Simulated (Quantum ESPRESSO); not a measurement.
**Convergence series on GeO2 (P3_221, 9 atoms in the cell)**

```xyz
9
Lattice="4.9843 0.0000 0.0000 -2.4921 4.3165 0.0000 0.0000 0.0000 5.6800" Properties=species:S:1:pos:R:3 pbc="T T T"
Ge     1.3745     2.3807     2.8400
Ge     2.2352     0.0000     0.9467
Ge    -1.1176     1.9358     4.7333
O      0.5402     1.7055     4.2297
O      0.7450     3.9316     2.3364
O     -1.2852     2.9960     0.4431
O      1.2069     1.3205     1.4502
O      3.0323     2.6110     3.3435
O      3.2372     0.3849     5.2368
```

Method of the run: PBE, GBRV 1.5 ultrasoft (PBE) pseudopotentials (plane waves; Quantum ESPRESSO).

The starting cell comes from a database of computed structures (which also holds hypothetical and non-ambient phases and stackings), without a prior relaxation at this level. Its lattice was rescaled by a random factor within 2.5 % of one. In the base run, with a pressure of about 5 GPa the cell is away from its equilibrium volume at this level.

Held fixed: ecutwfc = 50 Ry; occupations = smearing; smearing = gauss; degauss = 0.000734986 Ry; potentials = {Ge: ge_pbe_v1.4.uspp.F.UPF, O: o_pbe_v1.2.uspp.F.UPF}; K_POINTS = automatic 5 5 4 0 0 0; conv_thr = 1e-10 Ry; mixing_beta = 0.7.

ΔF is the free energy per atom less that of the last row (800 Ry).

The series runs over ecutrho = 100 Ry; 150 Ry; 200 Ry; 250 Ry; 300 Ry; 400 Ry; 500 Ry; 600 Ry; 800 Ry.

Task: From which setting on does the gap on the mesh stay within 0.05 eV of the last one?

Result: From ecutrho = 150 Ry on; the one before it is off by 0.067 eV. The value it settles on is 3.52 eV at this level of theory and with the other settings as held.

Task: From which setting on does the largest force stay within 0.01 eV/Å of the last one?

Result: From ecutrho = 150 Ry on; the one before it is off by 0.018 eV/Å. The value it settles on is 0.333 eV/Å at this level of theory and with the other settings as held.

```csv
ecutrho,ΔF (meV/atom),pressure (GPa),largest force (eV/Å),gap on the mesh (eV)
100 Ry,-138.7,16.94,0.315,3.449
150 Ry,0.04,5.08,0.334,3.517
200 Ry,0.11,5.06,0.333,3.517
250 Ry,-0.06,5.05,0.333,3.517
300 Ry,0.05,5.04,0.333,3.517
400 Ry,-0.01,5.05,0.334,3.517
500 Ry,0.00,5.06,0.333,3.517
600 Ry,0.01,5.05,0.333,3.517
800 Ry,0.00,5.05,0.333,3.517
```

Gaps are taken between levels on the mesh.
